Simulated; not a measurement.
## Cohesive energy of PdSb (model structure, started from the CoSn type, P6/mmm, No. 191, 6 atoms in the cell) at several levels of theory

No measured value is used here.

```json
[
 {"level (code)": "LDA", "value (eV/atom)": "4.62", "cell (Å³/atom)": "20.27"},
 {"level (code)": "PBE", "value (eV/atom)": "(withheld)", "cell (Å³/atom)": "21.81"},
 {"level (code)": "PBEsol", "value (eV/atom)": "4.04", "cell (Å³/atom)": "20.77"},
 {"level (code)": "PBE-D3(BJ)", "value (eV/atom)": "(withheld)", "cell (Å³/atom)": "20.91"},
 {"level (code)": "r²SCAN", "value (eV/atom)": "3.54", "cell (Å³/atom)": "21.28"},
 {"level (code)": "r²SCAN+rVV10", "value (eV/atom)": "3.84", "cell (Å³/atom)": "20.99"}
]
```

**Question.** What belongs in the gaps?

**Answer.** 
- PBE, value (eV/atom): 3.44
- PBE-D3(BJ), value (eV/atom): 4.00

Density-functional levels without +SOC have no spin–orbit coupling, which shifts binding energies of heavy elements. Each level is taken at its own relaxed cell. Cutoffs differ between the levels. The program's density-functional and Hartree–Fock values are scalar-relativistic unless marked +SOC, with PAW data made under PBE.

A model structure was made by putting elements into a prototype or built by hand; it is no filed structure, need not be a known phase, and can be a saddle point held by its symmetry.
